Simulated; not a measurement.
# Dislocation cores: KBr (rock salt), {110} screw dipole

Calculation: PBE (plane waves to 420 eV, PAW).

Two lines of opposite Burgers vector (4.739 Å) along the third cell vector, in a periodic array with alternating signs; 48 atoms, 1 lattice period(s) along the line, lines started 13.405 Å apart from the isotropic elastic field, cell sheared by the plastic strain and held. Neutral cell; one period admits no reconstruction along the line. Start: start 0.03 of the period along x. k-points: Γ-centred 1×1×5 mesh; occupations: Fermi-Dirac, 0.050 eV; spin polarisation not allowed. Scalar-relativistic, no spin-orbit coupling.

This is the lowest structure found from a few starts, not a proven ground state.

- energy over the perfect cell per length of line (core and elastic energy of this array): 0.156 eV/Å
- distance between the nearest two lines after relaxation: 13.4 Å
- pressure of the held cell: 0.39 GPa
- place of the lines against their start: within 1.6 Å
- number of neighbours within 3.848 Å: 5 for 12 atoms, 6 for 36 atoms
- mean Br-K distance (least to greatest): 3.326 Å (3.098 to 3.625)
- Kohn-Sham gap of the cell on its k-mesh: 4.10 eV
- weight of the highest filled level on the atoms near the cores: 0.67
- weight of the lowest empty level on the atoms near the cores: 0.38
